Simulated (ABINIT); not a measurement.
# Worked example: self-consistent single point of Hf₄AlSi (I422, 6 atoms in the cell) in ABINIT

Method of the run: PBEsol, norm-conserving pseudopotentials (PseudoDojo nc-sr-04 PBEsol standard) (plane waves; ABINIT).

Input:

```
# Hf4AlSi, PseudoDojo nc-sr-04 PBEsol standard
pp_dirpath "./"
pseudos "Hf.upf, Al.upf, Si.upf"
acell 3*1.0 Angstrom
rprim
        -3.3295300000    3.3295300000    2.6073500000
         3.3295300000   -3.3295300000    2.6073500000
         3.3295300000    3.3295300000   -2.6073500000
natom 6
ntypat 3
znucl 72 13 14
typat 1 1 1 1 2 3
xcart
         4.3559575084    1.0264275084    1.3036750000
        -1.0264275084    4.3559575084    1.3036750000
         2.3031024916   -1.0264275084    1.3036750000
         1.0264275084    2.3031024916    1.3036750000
         0.0000000000    0.0000000000    2.6073500000
         0.0000000000    0.0000000000    0.0000000000
      Angstrom
ecut 29
occopt 7
tsmear 0.1 eV
nband 36
kptopt 1
ngkpt 6 6 6
nshiftk 1
shiftk 0 0 0
nstep 60
tolvrs 1.0e-12
prtwf 0
prtden 0
enunit 2
```

Output (repeated stretches shortened):

```
 Symmetries : space group I4 2 2 (# 97); Bravais tI (body-center tetrag.)

 -outvars: echo values of preprocessed input variables --------
            acell      1.8897261329E+00  1.8897261329E+00  1.8897261329E+00 Bohr
             ecut      2.90000000E+01 Hartree
           enunit           2
              ixc     -116133
         kptrlatt        6    0    0      0    6    0      0    0    6
          kptrlen      5.91261292E+01
            natom           6
            nband          36
            ngfft          50      50      50
             nkpt          30
            nstep          60
             nsym           8
           ntypat           3
           occopt           7
            rprim     -3.3295300000E+00  3.3295300000E+00  2.6073500000E+00
                       3.3295300000E+00 -3.3295300000E+00  2.6073500000E+00
                       3.3295300000E+00  3.3295300000E+00 -2.6073500000E+00
          spgroup          97
           tolvrs      1.00000000E-12
           tsmear      3.67493254E-03 Hartree
            typat      1  1  1  1  2  3
             xred      4.0414000000E-01  9.0414000000E-01  8.0828000000E-01
                       9.0414000000E-01  9.5860000000E-02  5.0000000000E-01
                       9.5860000000E-02  5.9586000000E-01  1.9172000000E-01
                       5.9586000000E-01  4.0414000000E-01  5.0000000000E-01
                       5.0000000000E-01  5.0000000000E-01  0.0000000000E+00
                       0.0000000000E+00  0.0000000000E+00  0.0000000000E+00
            znucl       72.00000   13.00000   14.00000

== DATASET  1 ==================================================================

 Real(R)+Recip(G) space primitive vectors, cartesian coordinates (Bohr,Bohr^-1):
 R(1)= -6.2918999  6.2918999  4.9271774  G(1)=  0.0000000  0.0794673  0.1014780
 R(2)=  6.2918999 -6.2918999  4.9271774  G(2)=  0.0794673  0.0000000  0.1014780
 R(3)=  6.2918999  6.2918999 -4.9271774  G(3)=  0.0794673  0.0794673  0.0000000
 Unit cell volume ucvol=  7.8022847E+02 bohr^3
 Angles (23,13,12)=  1.03572024E+02  1.03572024E+02  1.22050396E+02 degrees

 getcut: wavevector=  0.0000  0.0000  0.0000  ngfft=  50  50  50
         ecut(hartree)=     29.000   => boxcut(ratio)=   2.02800

12 -116133 3 -1 1656                          pspcod,pspxc,lmax,lloc,mmax
     nproj     2     2     2     2

12 -116133 2 -1 1876                          pspcod,pspxc,lmax,lloc,mmax
     nproj     2     2     2     0

12 -116133 2 -1 1510                          pspcod,pspxc,lmax,lloc,mmax
     nproj     2     2     2     0

   5.30821712E+03                                ecore*ucvol(ha*bohr**3)

_setup2: Arith. and geom. avg. npw (full set) are    5819.162    5819.153

--- !BeginCycle
solver: {iscf: 7, nstep: 60, nline: 4, wfoptalg: 0, }
tolerances: {tolvrs: 1.00E-12, }
...

     iter   Etot(hartree)      deltaE(h)  residm     vres2
 ETOT  1  -232.02620173635    -2.320E+02 7.009E-02 2.877E+02
 ETOT  2  -232.18617076355    -1.600E-01 2.551E-02 7.021E+01
 ETOT  3  -232.19416937416    -7.999E-03 7.462E-03 4.855E-01
 ETOT  4  -232.19425678259    -8.741E-05 6.319E-03 4.420E-03
 ETOT  5  -232.19425887311    -2.091E-06 3.021E-03 1.494E-03
 ETOT  6  -232.19425913224    -2.591E-07 1.206E-03 4.259E-06
 ETOT  7  -232.19425914034    -8.108E-09 1.459E-03 1.391E-06
 ETOT  8  -232.19425914110    -7.582E-10 9.627E-04 8.393E-08
 ETOT  9  -232.19425914117    -6.321E-11 8.740E-04 9.071E-09
 ETOT 10  -232.19425914117    -5.542E-12 7.414E-04 1.534E-10
 ETOT 11  -232.19425914117    -3.354E-12 4.551E-04 2.697E-11
 ETOT 12  -232.19425914117     1.705E-12 5.638E-04 6.907E-14

 At SCF step   12       vres2   =  6.91E-14 < tolvrs=  1.00E-12 =>converged.

 Cartesian components of stress tensor (hartree/bohr^3)
  sigma(1 1)=  6.36488416E-05  sigma(3 2)=  0.00000000E+00
  sigma(2 2)=  6.36488416E-05  sigma(3 1)=  0.00000000E+00
  sigma(3 3)=  7.00080274E-05  sigma(2 1)=  0.00000000E+00

 ----iterations are completed or convergence reached----

 reduced coordinates (array xred) for    6 atoms
       0.404140000000      0.904140000000      0.808280000000
       0.904140000000      0.095860000000      0.500000000000
       0.095860000000      0.595860000000      0.191720000000
       0.595860000000      0.404140000000      0.500000000000
       0.500000000000      0.500000000000      0.000000000000
       0.000000000000      0.000000000000      0.000000000000
 cartesian forces (eV/Angstrom) at end:
    1     -0.00062095175489    -0.00062095175489     0.00000000000000
    2      0.00062095175489    -0.00062095175489    -0.00000000000000
    3      0.00062095175489     0.00062095175489     0.00000000000000
    4     -0.00062095175489     0.00062095175489     0.00000000000000
    5     -0.00000000000000    -0.00000000000000     0.00000000000000
    6     -0.00000000000000    -0.00000000000000     0.00000000000000
 frms,max,avg= 4.1396784E-04 6.2095175E-04   0.000E+00  0.000E+00  0.000E+00 e/A
 length scales=  1.889726132886  1.889726132886  1.889726132886 bohr
              =  1.000000000000  1.000000000000  1.000000000000 angstroms
 Fermi (or HOMO) energy (hartree) =   0.35212   Average Vxc (hartree)=  -0.42944
 Eigenvalues (hartree) for nkpt=  30  k points:
 kpt#   1, nband= 36, wtk=  0.00463, kpt=  0.0000  0.0000  0.0000 (reduced coord)
  -1.90183   -1.90075   -1.89944   -1.89944   -0.75866   -0.75830   -0.75266   -0.75266
  -0.75082   -0.75082   -0.74885   -0.74789   -0.74733   -0.73762   -0.73686   -0.73686
   0.00311    0.18390    0.24290    0.24818    0.25658    0.25658    0.31285    0.31285
   0.32135    0.32444    0.32849    0.32849    0.42190    0.43464    0.43981    0.44700
   0.44700    0.45566    0.45566    0.48971
      occupation numbers for kpt#   1
   2.00000    2.00000    2.00000    2.00000    2.00000    2.00000    2.00000    2.00000
   2.00000    2.00000    2.00000    2.00000    2.00000    2.00000    2.00000    2.00000
   2.00000    2.00000    2.00000    2.00000    2.00000    2.00000    2.00000    2.00000
   2.00000    2.00000    2.00000    2.00000    0.00000    0.00000    0.00000    0.00000
   0.00000    0.00000    0.00000    0.00000
 prteigrs : prtvol=0 or 1, do not print more k-points.

 Fermi (or HOMO) energy (eV) =   9.58155   Average Vxc (eV)= -11.68574
 Eigenvalues (   eV  ) for nkpt=  30  k points:
 kpt#   1, nband= 36, wtk=  0.00463, kpt=  0.0000  0.0000  0.0000 (reduced coord)
 -51.75149  -51.72196  -51.68639  -51.68639  -20.64431  -20.63450  -20.48081  -20.48081
 -20.43079  -20.43079  -20.37736  -20.35112  -20.33600  -20.07169  -20.05099  -20.05099
   0.08457    5.00418    6.60969    6.75319    6.98177    6.98177    8.51308    8.51308
   8.74442    8.82847    8.93857    8.93857   11.48047   11.82714   11.96788   12.16341
  12.16341   12.39902   12.39902   13.32556
 prteigrs : prtvol=0 or 1, do not print more k-points.

--- !EnergyTerms
comment             : Components of total free energy in Hartree
kinetic             :  6.03066511712080E+01
hartree             :  3.23697539883147E+01
xc                  : -5.93046774301528E+01
Ewald energy        : -1.59324557847977E+02
psp_core            :  6.80341373796102E+00
local_psp           : -1.24579444022126E+02
non_local_psp       :  1.15353505438203E+01
internal            : -2.32193509858953E+02
'-kT*entropy'       : -7.49282220113833E-04
total_energy        : -2.32194259141173E+02
total_energy_eV     : -6.31832711557877E+03
band_energy         : -2.72498170831913E+01
...

-Cartesian components of stress tensor (GPa)         [Pressure= -1.9350E+00 GPa]
- sigma(1 1)=  1.87261326E+00  sigma(3 2)=  0.00000000E+00
- sigma(2 2)=  1.87261326E+00  sigma(3 1)=  0.00000000E+00
- sigma(3 3)=  2.05970693E+00  sigma(2 1)=  0.00000000E+00

 Calculation completed.
```

The run converged in 12 iterations.

The starting cell comes from a database of computed structures (which also holds hypothetical and non-ambient phases and stackings), without a prior relaxation at this level.

Cost on one core of a shared machine: roughly 4 min.
